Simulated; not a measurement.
# In₂Se₃ (within 0.1 Å of P-3m1, No. 164; cell taken from a computed entry)

Calculation: PBE0 (plane waves, PAW).

Run with plane-wave cutoff 460 eV, 6×6×2 k mesh (along the axes of the cell as run), Fermi–Dirac smearing 0.01 eV, scalar-relativistic PAW data made under PBE.

Cell: relaxed at this level.

| Property | Value |
|---|---|
| band gap | 1.67 eV (on the SCF k mesh) |
| smallest direct gap on the k points sampled | 1.93 eV |
| direct gap at Γ | 2.75 eV |

Note: the cell has widely spaced layers and the level no dispersion term, so their spacing and the moduli can rest on weak binding.

Spin–orbit coupling is not included.

The program is a first-principles code.
